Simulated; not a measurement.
A periodic model of liquid or glassy (it is in mid-quench) germanium telluride (Ge16Te32): The frame is taken from the quench, at a set temperature of 833 K (mean kinetic temperature of the ramp that ends there 934 K), run with the CHGNet potential and a short-range wall. The volume is set by the preparation, not predicted. It is a model cell: composition and starting density were chosen by hand, and all elements were melted together. Levels lie close to the Fermi energy in this frame, and no moments were tried. The stretch lasted under a few ps.

```xyz
48
Lattice="11.5363 0.0000 0.0000 0.0000 11.5363 0.0000 0.0000 0.0000 11.5363" Properties=species:S:1:pos:R:3 pbc="T T T"
Ge     9.7897     4.7582     3.2034
Ge     2.0140     9.5117     0.3794
Ge     3.4045     8.9670     8.1917
Ge    10.0749    10.2408     2.0553
Ge     2.9890     1.8041     8.3186
Ge     7.6127     2.9467     2.5406
Ge     8.8445     6.3364     7.7709
Ge     0.0642     5.4894    11.1929
Ge     1.0754     9.8933     5.3487
Ge    10.4312     3.3557     6.6582
Ge     4.1085     0.9048     0.2457
Ge     0.2819     9.9739     8.2347
Ge     2.1063     4.7046     2.9472
Ge     2.2301     4.8563     5.8128
Ge     6.9474    11.0510     5.1125
Ge     5.5589     6.1206     4.2485
Te     4.2815     5.6462     7.7640
Te     9.4357    10.3740     4.6950
Te     9.4898     3.8583    10.3044
Te     1.5356    10.8886     2.8338
Te     7.2690     4.0927     8.7609
Te     3.3580     7.2769     2.7580
Te     7.1691    10.8678     2.4729
Te     7.0543     0.9276     7.8956
Te     1.0894     3.8611     8.4919
Te     4.0734     2.6571     5.7827
Te     2.5199     3.9228     0.2114
Te     9.4700    10.8397    11.3120
Te     6.9503     7.7981     9.6241
Te     0.0870     2.7926     4.3364
Te     9.0900     9.1226     8.4238
Te     4.7042     7.7733     6.0276
Te     0.7152     7.2297     4.8351
Te     3.8758     2.8569     2.7293
Te     3.8663     6.3650    11.5122
Te     0.1420     0.9625     7.5762
Te     9.9028     2.3645     1.3499
Te     8.5266     2.5139     5.2467
Te     3.2018    10.8723     6.4359
Te     7.6611     7.8623     2.1141
Te     4.9306    10.0195    10.9426
Te     8.3208     5.9842     5.1828
Te    10.7452     7.5196     0.9947
Te     1.2180     0.3886    10.2213
Te     4.3208    10.8360     2.6462
Te     1.2827     7.4488     8.6533
Te     7.0442     5.3073     1.7186
Te     6.1138     2.0668    10.6351
```

Calculation: PBE-D3(BJ), scalar-relativistic without spin-orbit coupling, PAW (unnamed code default set, large-core Te) (plane waves to 420 eV). Sampling: one k-point at (1/4, 1/4, 1/4); Fermi-Dirac width 0.1 eV; no spin polarisation. One k-point is coarse where levels lie close to the Fermi energy, as here: forces can move by some tenths of an eV/Å on a denser mesh.

What static pressure (without the ions' kinetic part) does the frame have on this sampling and cutoff?

1.22 GPa

Give the forces on the atoms.


```json
[
 {"atom": "Ge1", "Fx": "0.87", "Fy": "0.37", "Fz": "-0.44"},
 {"atom": "Ge2", "Fx": "-0.12", "Fy": "-0.39", "Fz": "-0.20"},
 {"atom": "Ge3", "Fx": "0.76", "Fy": "-0.19", "Fz": "1.07"},
 {"atom": "Ge4", "Fx": "1.14", "Fy": "-0.67", "Fz": "1.23"},
 {"atom": "Ge5", "Fx": "0.13", "Fy": "-0.15", "Fz": "-0.13"},
 {"atom": "Ge6", "Fx": "-0.44", "Fy": "-1.51", "Fz": "0.28"},
 {"atom": "Ge7", "Fx": "0.48", "Fy": "-0.07", "Fz": "0.44"},
 {"atom": "Ge8", "Fx": "0.28", "Fy": "0.14", "Fz": "-0.29"},
 {"atom": "Ge9", "Fx": "-1.28", "Fy": "-0.58", "Fz": "-0.12"},
 {"atom": "Ge10", "Fx": "0.82", "Fy": "0.80", "Fz": "1.09"},
 {"atom": "Ge11", "Fx": "-0.97", "Fy": "-0.23", "Fz": "0.15"},
 {"atom": "Ge12", "Fx": "-0.31", "Fy": "-1.36", "Fz": "0.12"},
 {"atom": "Ge13", "Fx": "-0.73", "Fy": "0.61", "Fz": "0.06"},
 {"atom": "Ge14", "Fx": "-0.12", "Fy": "-0.27", "Fz": "0.69"},
 {"atom": "Ge15", "Fx": "-0.30", "Fy": "0.35", "Fz": "0.62"},
 {"atom": "Ge16", "Fx": "0.34", "Fy": "-0.92", "Fz": "-1.22"},
 {"atom": "Te17", "Fx": "0.10", "Fy": "-0.45", "Fz": "0.08"},
 {"atom": "Te18", "Fx": "0.89", "Fy": "-0.40", "Fz": "1.01"},
 {"atom": "Te19", "Fx": "0.74", "Fy": "-0.48", "Fz": "0.47"},
 {"atom": "Te20", "Fx": "-1.49", "Fy": "0.36", "Fz": "-0.36"},
 {"atom": "Te21", "Fx": "-0.82", "Fy": "0.46", "Fz": "-1.00"},
 {"atom": "Te22", "Fx": "-0.06", "Fy": "-0.11", "Fz": "-0.49"},
 {"atom": "Te23", "Fx": "-0.14", "Fy": "0.73", "Fz": "-0.55"},
 {"atom": "Te24", "Fx": "-0.09", "Fy": "0.45", "Fz": "0.32"},
 {"atom": "Te25", "Fx": "0.48", "Fy": "0.83", "Fz": "-0.17"},
 {"atom": "Te26", "Fx": "0.44", "Fy": "0.03", "Fz": "-0.47"},
 {"atom": "Te27", "Fx": "-0.14", "Fy": "0.23", "Fz": "-0.18"},
 {"atom": "Te28", "Fx": "-0.34", "Fy": "0.67", "Fz": "-1.90"},
 {"atom": "Te29", "Fx": "-0.38", "Fy": "-0.60", "Fz": "0.07"},
 {"atom": "Te30", "Fx": "0.68", "Fy": "0.04", "Fz": "-0.12"},
 {"atom": "Te31", "Fx": "0.20", "Fy": "0.77", "Fz": "-0.45"},
 {"atom": "Te32", "Fx": "0.02", "Fy": "1.06", "Fz": "0.72"},
 {"atom": "Te33", "Fx": "0.13", "Fy": "-0.05", "Fz": "0.09"},
 {"atom": "Te34", "Fx": "0.64", "Fy": "-0.48", "Fz": "0.72"},
 {"atom": "Te35", "Fx": "0.13", "Fy": "0.44", "Fz": "-0.09"},
 {"atom": "Te36", "Fx": "-0.59", "Fy": "1.44", "Fz": "-0.98"},
 {"atom": "Te37", "Fx": "0.63", "Fy": "-0.06", "Fz": "-0.22"},
 {"atom": "Te38", "Fx": "-2.29", "Fy": "-1.20", "Fz": "-0.57"},
 {"atom": "Te39", "Fx": "1.20", "Fy": "0.98", "Fz": "-0.44"},
 {"atom": "Te40", "Fx": "0.06", "Fy": "1.06", "Fz": "0.34"},
 {"atom": "Te41", "Fx": "-0.07", "Fy": "-0.96", "Fz": "-0.34"},
 {"atom": "Te42", "Fx": "-0.26", "Fy": "0.63", "Fz": "0.52"},
 {"atom": "Te43", "Fx": "0.15", "Fy": "0.21", "Fz": "0.40"},
 {"atom": "Te44", "Fx": "0.13", "Fy": "-0.49", "Fz": "1.12"},
 {"atom": "Te45", "Fx": "0.54", "Fy": "-0.22", "Fz": "0.25"},
 {"atom": "Te46", "Fx": "-0.56", "Fy": "-0.12", "Fz": "0.31"},
 {"atom": "Te47", "Fx": "-0.85", "Fy": "-0.56", "Fz": "-1.23"},
 {"atom": "Te48", "Fx": "0.41", "Fy": "-0.16", "Fz": "-0.18"}
]
```
(forces in eV/Å)
